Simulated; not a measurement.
A computed series for MoSi2: response to strain

The parent structure is MoSi₂ (space group I4/mmm, No. 139; relaxed with 0.1 eV smearing).

```
CELL_PARAMETERS angstrom
     -1.60839     1.60839     3.93729
      1.60839    -1.60839     3.93729
      1.60839     1.60839    -3.93729
ATOMIC_POSITIONS crystal
  Mo 0.00000 0.00000 0.00000
  Si 0.33508 0.33508 0.00000
  Si 0.66492 0.66492 0.00000
```

Cartesian axes are those of the cell as printed.

Strains are applied to the cell and any free atomic positions relax; under biaxial strain the out-of-plane vector relaxes too; under stress the whole cell relaxes.

Method: PBE (PAW; 420 eV plane waves; scalar-relativistic without spin-orbit coupling).

Notes on the quantities. energy relative to the base: free energy F.

```tsv
variant	energy relative to the base	volume per atom	space group
base	0 meV/atom	13.58 Å³	I4/mmm (No. 139)
biaxial strain +2.18 %, plane normal [001], relaxed out of plane	+18 meV/atom	14.08 Å³	I4/mmm (No. 139)
isotropic strain −5.83 %	+0.327 eV/atom	11.34 Å³	I4/mmm (No. 139)
uniaxial strain ε_yy = −1.24 %	…	13.41 Å³	Immm (No. 71)
uniaxial stress, 0.5 GPa compression along z	0.0 meV/atom	13.57 Å³	I4/mmm (No. 139)
uniaxial stress, 1 GPa compression along x	+0.1 meV/atom	13.56 Å³	Immm (No. 71)
```

Q: What belongs in the blanks?

A: 
- uniaxial strain ε_yy = −1.24 %, energy relative to the base: +2.6 meV/atom

Stability under load was not tested beyond the relaxation. All final runs are without spin polarisation.
